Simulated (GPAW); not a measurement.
Short convergence ladders for a (001) slab of KBr (cut from a parent of space group no. 225; 4 atoms in the cell)

```yaml
crystal:
  lattice:
    - [4.64357, 0.00000, 0.00000]
    - [-4.64357, 4.64357, 0.00000]
    - [0.00000, 0.00000, 17.28349]
  atoms:
    - { symbol: Br, position: [0.00000, 0.50000, 0.59499] }
    - { symbol: Br, position: [0.00000, 0.00000, 0.40501] }
    - { symbol: K, position: [0.00000, 0.00000, 0.59499] }
    - { symbol: K, position: [0.00000, 0.50000, 0.40501] }
```

Base method: PBE, GPAW PAW datasets PBE (gpaw-data 1.0.1) (plane waves; GPAW).

Base settings: mode = pw; ecut = 600 eV; xc = PBE; kpts = 3 3 1; mesh shift (steps) = 0 0 0; occupations.name = fermi-dirac; occupations.width = 0.01 eV; nbands = -8; convergence.density = 1e-05 e/electron; convergence.energy = 1e-05 eV/electron.

The count of work is k-points × plane waves × bands × iterations; it is no time. 

**The vacuum**

Moved along: nbands, convergence.bands.

The mesh stays at the base's, so the ladder's end is converged at best in this setting alone.

Only quantities that move along the ladder and can be compared are tabulated.

| vacuum between outermost atoms (Å) | free energy less the last step's (meV/atom) | largest difference of a force vector from the last step's (eV/Å) | count of work / last |
|---|---|---|---|
| 3.0 | 143.30 | 0.522 | 0.13 |
| 4.0 | 5.20 | 0.124 | 0.16 |
| 5.0 | 0.32 | 0.036 | 0.24 |
| 6.0 | 0.18 | 0.009 | 0.35 |
| 7.0 | 0.13 | 0.002 | 0.24 |
| 8.0 | 0.06 | 0.001 | 0.27 |
| 10.0 | 0.05 | 0.000 | 0.26 |
| 12.0 | 0.03 | 0.003 | 0.38 |
| 14.0 | 0.01 | 0.001 | 0.48 |
| 20.0 | 0.01 | 0.001 | 0.56 |
| 30.0 | 0.00 | 0.000 | 1.0 |

Smallest vacuum between outermost atoms (Å) that holds the free energy within 2 meV/atom of the last step, with all finer ones: 5.0, at 0.24 of the last step's count of work; the step before is off by 5.2 meV/atom. All these runs have a single k-point along the surface normal, which is too coarse for the shortest cells. Their energies mix that sampling error with the attraction between neighbouring slabs, and the two can cancel, so the positive differences don't show that the slabs repel each other. The forces are the safer guide to the vacuum here.

Smallest vacuum between outermost atoms (Å) that holds the forces within 0.02 eV/Å of the last step, with all finer ones: 6.0, at 0.35 of the last step's count of work; the step before is off by 0.036 eV/Å.

**The k-point mesh**

Moved along: nbands, convergence.bands.

Only quantities that move along the ladder and can be compared are tabulated.

```csv
kpts,free energy less the last step's (meV/atom),largest difference of a force vector from the last step's (eV/Å),count of work / last
2 2 1,21.79,0.013,0.053
3 3 1,1.17,0.001,0.088
4 4 1,0.10,0.000,0.17
5 5 1,0.01,0.000,0.19
7 7 1,0.00,0.000,0.35
10 10 1,0.00,0.000,0.79
12 12 1,0.00,0.000,1.0
```

Coarsest kpts that holds the forces within 0.01 eV/Å of the last step, with all finer ones: 3 3 1, at 0.088 of the last step's count of work; the step before is off by 0.013 eV/Å.

Coarsest kpts that holds the free energy within 0.5 meV/atom of the last step, with all finer ones: 4 4 1, at 0.17 of the last step's count of work; the step before is off by 1.2 meV/atom.

**The plane-wave cutoff**

Moved along: nbands, convergence.bands.

The mesh stays at the base's, so the ladder's end is converged at best in this setting alone.

Only quantities that move along the ladder and can be compared are tabulated.

```csv
ecut,free energy less the last step's (meV/atom),count of work / last
300 eV,148.63,0.12
360 eV,57.03,0.16
420 eV,18.10,0.21
510 eV,2.53,0.38
600 eV,0.43,0.44
720 eV,0.17,0.50
900 eV,0.03,0.75
1200 eV,0.00,1.0
```

Coarsest ecut that holds the free energy within 0.5 meV/atom of the last step, with all finer ones: 600 eV, at 0.44 of the last step's count of work; the step before is off by 2.5 meV/atom.

On the base run: the starting cell has typed, rounded lattice constants, without a prior relaxation at this level. The slab is cut from that crystal, and its faces are unrelaxed. Its lattice was rescaled by up to half a per cent. Spin polarisation is off, which suits this closed-shell ionic crystal.

Left out of this page: 1 run of the series outside the window shown, repeating another row's setting, or not comparable.
